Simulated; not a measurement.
# Si on the As site + Si on the B site (Si_As+Si_B) (zinc-blende BAs host)

All values below come from PBE, PAW (plane waves to 420 eV). Set-up: 64-site cell; 2×2×2 shifted k-points; start: the As site; B 2.08 Å away; not converged in cell size; relaxed from one start, so a lower configuration may exist.

Neighbours after relaxation, in Å: of the Si atom: Si 2.25, As 2.30, As 2.30, As 2.30; of the Si atom: B 2.02, B 2.02, B 2.02, Si 2.25, As 3.21, As 3.21, As 3.21.

The name describes the start; the neighbours show where the atoms ended.

```json
[
 {"charge": "0", "moment (μB)": "not spin-polarised", "largest move off a lattice site (Å)": "0.26"}
]
```

All states together cost roughly 16 core-minutes.
